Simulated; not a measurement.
We look at the energy of the reaction as written. Reaction: 2 Si (diamond) + Ni (fcc) + H2 (gas) → cell A. Negative: the products are lower in energy.

Cell A: a slab of NiSi2 (Fm-3m) cut along (111), 5 atoms, hexagonal cell of 3.85 Å (12.8 Å²), symmetry P-3m1 within 0.02 Å, 4.0 Å thick under 17 Å of vacuum, in-plane vectors held at the crystal's; planes from bottom to top: H | Si | Ni | Si | H; added, foreign or displaced atoms, above the top plane and below the bottom plane: two times H bound to 1 Si at 1.51 Å; spin state with PBE: no moments, k-point mesh 9×9×1.
```
CELL_PARAMETERS angstrom
      3.84944     0.00000     0.00000
     -1.92472     3.33372     0.00000
      0.00000     0.00000    20.62335
ATOMIC_POSITIONS crystal
  Ni 0.00000 0.00000 0.50000
  Si 0.33333 0.66667 0.52491
  Si 0.66667 0.33333 0.47509
  H  0.33333 0.66667 0.59797
  H  0.66667 0.33333 0.40203
```

Reference: Si (diamond, Fd-3m), 2 atoms in the cell, k-point mesh 10×10×10 on the run's own vectors. Conventional cell: a = b = c = 5.4700 Å, α = β = γ = 90.00°.

Reference: Ni (fcc, Fm-3m), 1 atom in the cell; spin state with PBE: net moment 0.6 μB a cell, k-point mesh 30×30×30 on the run's own vectors. Conventional cell: a = b = c = 3.5208 Å, α = β = γ = 90.00°.

Reference: an isolated H2 molecule (singlet) in a box of 11 × 11 × 13 Å.

All numbers come from an electronic-structure code, plane waves with PAW, the program's default PAW set, cutoff 420 eV, 500 eV for r2SCAN. The structures are at rest with PBE, within the held lattices; other levels are single points on them. Neutral cells; Fermi-Dirac smearing of at most 0.10 eV in the solids, energies taken to zero width. The lattices are those relaxed with PBE, so at other levels the solids can be strained, which adds to the spread. A dispersion term (D3(BJ), or D4 for r2SCAN) was computed beside these levels and is taken off wherever the name lacks it. No zero-point or thermal terms. No structure search was made; lower ones may exist. Spin states are those reached from the starting moments, not proven ground states. No correction for cell size. Cell A has symmetry P-3m1 within 0.02 Å and got no random move, so less symmetric positions, which may lie lower, weren't tried.

Question: Give the value at the level PBE.

Answer: 0.17 eV, for 2 Si (diamond) + Ni (fcc) + H2 (gas) → cell A.

Question: What do the other levels give, and how wide is the spread?

Answer: 
| Functional | value (eV) | less PBE |
|---|---|---|
| r2SCAN | 0.20 | 0.03 |

The levels shown span only 0.03 eV, too little to tell them apart.
